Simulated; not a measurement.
Start of a relaxation of Hf-slab on GaN-ML (a run towards one local minimum of the spacing) (facing Hf atop N, held by symmetry; GaN-ML a predicted or substrate-bound sheet, here free; layers strained to one cell):

```xyz
6
Lattice="3.2070 0.0000 0.0000 -1.6035 2.7774 0.0000 0.0000 0.0000 28.6000" Properties=species:S:1:pos:R:3 pbc="T T T"
Ga     0.0000     1.8516     9.0000
N      1.6035     0.9258     9.0000
Hf     1.6035     0.9258    12.1000
Hf     0.0000     1.8516    14.6000
Hf     1.6035     0.9258    17.1000
Hf     0.0000     1.8516    19.6000
```

Calculation: PBE+D3(BJ) (plane waves to 420 eV, PAW). Spin–orbit coupling is left out. Its k-point mesh 15×15×1, Fermi–Dirac width 0.05 eV. A dipole correction is on.

Held fixed: the whole cell; x and y of atoms 5, 6 are held; free forces relaxed under 0.012 eV/Å.

Question: What does it relax into, and how much energy is released?

Answer: The energy falls by 0.627 eV, and the end has space group P3m1, which the start had and the run cannot lower; the largest move of an atom within the cell is 0.566 Å (Ga1).

```xyz
6
Lattice="3.2070 0.0000 0.0000 -1.6035 2.7774 0.0000 0.0000 0.0000 28.6000" Properties=species:S:1:pos:R:3 pbc="T T T"
Ga     0.0000     1.8516     9.5661
N      1.6035     0.9258     9.3856
Hf     1.6035     0.9258    11.8333
Hf     0.0000     1.8516    14.3808
Hf     1.6035     0.9258    16.9358
Hf     0.0000     1.8516    19.2985
```
